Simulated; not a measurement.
The parent structure is LiNbO₃ (space group R-3c, No. 167; a = 5.2230 Å, c = 13.7950 Å (hexagonal axes)).

Calculations: DFT with PBE, PAW potentials and a 420 eV plane-wave cutoff, no SOC.

One change was made to it. Results:

The smallest direct gap rises by 0.018 eV, from 2.63 eV to 2.64 eV; the density goes up by 0.05 g/cm³, from 4.52 g/cm³ to 4.57 g/cm³; the band gap rises by 0.033 eV to 2.54 eV.

Q: What was done to the base?
(A) pressure 1.5 GPa
(B) pressure −2 GPa
(C) pressure −1 GPa
(D) pressure 7.5 GPa

A: A, pressure 1.5 GPa. For comparison, the band gap in the other runs: pressure −2 GPa gives 2.46 eV; pressure −1 GPa gives 2.48 eV; pressure 7.5 GPa gives 2.65 eV.

Load acts through the strain it causes; cell and atoms are relaxed under it. Whether these cells are dynamically stable was not tested. Competing high-pressure phases were not computed.
